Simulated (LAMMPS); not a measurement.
System: a symmetric tilt boundary about [1-10] in Ni (fcc), boundary plane (552) of one grain on (-5-52) of the other.

Computed with classical force field (static), pair style eam/alloy, file NiAlH_jea.eam.alloy (LAMMPS).

```
Quantity                                                                                                                   Value
-------------------------------------------------------------------------------------------------  -----------------------------
boundary energy (lowest found)                                                                                         1.14 J/m²
excess volume                                                                                                             0.35 Å
Σ                                                                                                                             27
rotation about the axis                                                                                                  148.4 °
disorientation (full cubic symmetry)                                                                                     31.59 °
largest excess energy of an atom                                                                                         0.26 eV
lattice constant at 0 K                                                                                                  3.520 Å
strongest segregation energy of Al (against a site inside a grain; negative favours the boundary)                       -0.15 eV
share of sites within 7 Å that bind Al by over 0.05 eV                                                                      13 %
cost                                                                                               very roughly 2.2 core-minutes
```

Potential: file NiAlH_jea.eam.alloy of the LAMMPS distribution; its header cites Moody and Baskes, Modell Sim Mater Sci Eng, 3, 289-307 (1995).
